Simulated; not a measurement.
Starting structure for Ag on the 1x1 (0001) surface of hcp Ti, one in a 2x2 cell, started at the site 'hollow Ti-Ti-Ti'.

```yaml
crystal:
  lattice:
    - [5.87727, 0.00000, 0.00000]
    - [-2.93864, 5.08987, 0.00000]
    - [0.00000, 0.00000, 26.00000]
  atoms:
    - { symbol: Ti, position: [0.33333, 0.16667, 0.36988] }
    - { symbol: Ti, position: [0.33333, 0.66667, 0.36988] }
    - { symbol: Ti, position: [0.83333, 0.16667, 0.36988] }
    - { symbol: Ti, position: [0.83333, 0.66667, 0.36988] }
    - { symbol: Ti, position: [0.16667, 0.33333, 0.45305] }
    - { symbol: Ti, position: [0.16667, 0.83333, 0.45305] }
    - { symbol: Ti, position: [0.66667, 0.33333, 0.45305] }
    - { symbol: Ti, position: [0.66667, 0.83333, 0.45305] }
    - { symbol: Ti, position: [0.33333, 0.16667, 0.54695] }
    - { symbol: Ti, position: [0.33333, 0.66667, 0.54695] }
    - { symbol: Ti, position: [0.83333, 0.16667, 0.54695] }
    - { symbol: Ti, position: [0.83333, 0.66667, 0.54695] }
    - { symbol: Ti, position: [0.16667, 0.33333, 0.63012] }
    - { symbol: Ti, position: [0.16667, 0.83333, 0.63012] }
    - { symbol: Ti, position: [0.66667, 0.33333, 0.63012] }
    - { symbol: Ti, position: [0.66667, 0.83333, 0.63012] }
    - { symbol: Ag, position: [0.00000, 0.50000, 0.73166] }
```

All values below come from PBE (plane waves to 420 eV, PAW).

Set-up: 17 atoms, 6.8 Å thick at the start under the adsorbate (thin: gaps and levels are the slab's own); mesh 6x6x1; 0.1 eV smearing; dipole correction on; 8 atoms held, the rest relaxed; symmetry of the start imposed; no spin, no spin-orbit, no U, no dispersion correction. Held atoms (counted from 1): 1, 2, 3, 4, 5, 6, 7, 8.

Question: Which atoms move most when this structure relaxes, how far, and what energy is gained?

Answer: the energy falls by 0.45 eV. At the end it is bonded to 3 Ti. In PBE it is, or lies within 0.03 eV of, the lowest of the starts that converged. Moves over a fifth of the largest (Å, atoms counted from 1):

| atom | Δx | Δy | Δz |
|---|---|---|---|
| Ag17 | 0.00 | 0.00 | -0.51 |
| Ti16 | 0.00 | 0.00 | 0.13 |

Path of the relaxation:

```
step  E − E_final (eV)  largest force component (eV/Å)
----  ----------------  ------------------------------
1                0.449                           1.314
2                0.161                           0.979
3                0.020                           0.292
4                0.009                           0.199
5                0.000                           0.008
6                0.000                           0.009
```
